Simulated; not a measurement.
Data:

```
CELL_PARAMETERS angstrom
      2.55453     0.00000     0.00000
      0.00000     4.22457     0.00000
      0.00000     0.00000    20.16200
ATOMIC_POSITIONS crystal
  B  0.50000 0.02813 0.38261
  N  0.50000 0.35670 0.37440
  B  0.00000 0.49617 0.40077
  N  0.00000 0.86651 0.40172
  B  0.00000 0.00450 0.48443
  N  0.00000 0.37239 0.48359
  B  0.50000 0.50450 0.51557
  N  0.50000 0.87239 0.51641
  B  0.50000 0.99617 0.59923
  N  0.50000 0.36651 0.59828
  B  0.00000 0.52813 0.61739
  N  0.00000 0.85670 0.62560
```

No spin polarisation.

Method: PBE (PAW; 420 eV plane waves; no spin-orbit coupling). k-mesh 13×8×1 (Γ-centred); smearing 0.05 eV (Fermi–Dirac). The cell is a slab with vacuum along z.

What band gap does the calculation give?

3.64 eV.

Predict the valence-band top at Γ (three highest levels, from the VBM).

0.00, -0.82, -1.31 eV.

Estimate the gap character.

Indirect, Γ → U.

Whether these cells are dynamically stable was not tested. The cell was made from BN in the wurtzite structure (space group P6_3mc, No. 186) by this change: a free-standing slab of 3 layers (12 atoms, 4 a layer) is cut normal to the y axis, with 15 Å of vacuum and the in-plane cell held at bulk.
